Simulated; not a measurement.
**TlF (space group Pbcm, No. 57)**

```yaml
crystal:
  lattice:
    - [6.05133, 0.00000, 0.00000]
    - [0.00000, 5.53608, 0.00000]
    - [0.00000, 0.00000, 5.03219]
  atoms:
    - { symbol: Tl, position: [0.25765, 0.51071, 0.25000] }
    - { symbol: Tl, position: [0.74235, 0.48929, 0.75000] }
    - { symbol: Tl, position: [0.25765, 0.98929, 0.75000] }
    - { symbol: Tl, position: [0.74235, 0.01071, 0.25000] }
    - { symbol: F, position: [0.85817, 0.57671, 0.25000] }
    - { symbol: F, position: [0.14183, 0.42329, 0.75000] }
    - { symbol: F, position: [0.85817, 0.92329, 0.75000] }
    - { symbol: F, position: [0.14183, 0.07671, 0.25000] }
```

Level of theory: Kohn–Sham DFT with the PBEsol functional, run with PAW and 420 eV plane waves, no spin-orbit coupling. Settings: 6×6×7 k-points, 0.05 eV Fermi–Dirac smearing.

| Item | Value |
|---|---|
| Volume per atom | 21.07 Å³ |
| Density | 8.80 g/cm³ |
| Band gap | 2.84 eV (uncertain: the edges found on the path are not clean extrema) |
| Total energy | -6048.318 eV/atom (σ→0; compares only within this code and set-up) |

With Tl present, leaving out spin-orbit coupling can change the band edges. No phonon test of stability was made.
